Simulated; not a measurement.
Some atoms of an NVE trajectory of TiC (rock salt; ideal stoichiometry), cell Ti32C32, started from the crystal [in the run: it stayed crystalline; mean temperature 288 K (target 300 K); density 4.84 g/cm³]; time step 1.5 fs, velocity Verlet. Computed with PBE (plane waves, PAW). On the run's last frame a denser k-mesh moved the forces by 0.099 eV/Å rms, the static pressure by -0.27 GPa and the free energy by -16 meV/atom, which is about how far such values are converged.

```csv
atom,mass (u),x y z (Å),v (Å/fs),F (eV/Å)
Ti7,47.867,2.10895 0.10812 2.15159,-0.000313 0.000948 0.003924,1.1031 0.2839 0.0218
C17,12.011,2.12595 4.33697 0.02570,-0.003429 -0.000433 -0.000323,0.3553 1.2983 -0.1857
Ti40,47.867,6.45079 2.28446 0.02187,-0.004116 -0.002832 -0.002111,0.8919 -0.0069 0.1265
C42,12.011,6.52610 2.34857 6.53417,0.001171 0.005671 0.005798,-0.9040 -0.9555 0.4689
Ti48,47.867,6.40577 2.26684 4.36620,0.002990 0.001874 0.000698,2.2063 -0.0756 0.2926
C52,12.011,4.32403 6.59549 -0.03269,-0.001802 0.007248 0.001946,-0.1817 -0.0297 0.7126
```

Question: Give their positions one step later.

Answer: x' = x + vΔt + FΔt²/(2m), with 1 eV/(Å·u) = 0.0096485 Å/fs².
```csv
atom,x' y' z' (Å)
Ti7,2.10873 0.10961 2.15748
C17,2.12112 4.33750 0.02505
Ti40,6.44482 2.28021 0.01873
C42,6.52704 2.35621 6.54329
Ti48,6.41075 2.26963 4.36731
C52,4.32116 6.60634 -0.02912
```
